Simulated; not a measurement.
# HF on the (110) surface of silicon (H on every dangling bond; a constructed slab, bottom: 2 Si), one in a cell of 42 Å², started at the site 'top H'

Calculation: PBE with D3(BJ) dispersion (plane waves to 420 eV, PAW).

Set-up: 34 atoms, 12.1 Å thick at the start with caps and adatoms under the adsorbate (thin: gaps and levels are the slab's own); mesh 3x4x1; 0.01 eV smearing; dipole correction on; 16 atoms held, the rest relaxed; no symmetry held; no spin, no spin-orbit, no U. At the end no host atom lies within bonding distance. In D3-corrected PBE it is, or lies within 0.03 eV of, the lowest of the starts that converged.

| Property | Result |
|---|---|
| adsorption energy against HF(g) | -0.14 eV |
| change of the step from the bottom to the top vacuum level, against the clean slab | 0.97 eV |
| energy released by relaxation | 0.32 eV |
| height of the binding atom over the mean of the host atoms within 0.3 Å of the top one | 1.796 Å |
| nearest host atoms of the binding atom | H at 2.60 Å, H at 2.70 Å, H at 2.73 Å |
| largest move of a host atom | 0.08 Å |
| note | in the relaxation the adsorbate left its starting site by 1.8 Å |
| cost | very roughly 25 core-minutes |

A negative adsorption energy means that the adsorbate is more stable on the surface than in its reference.
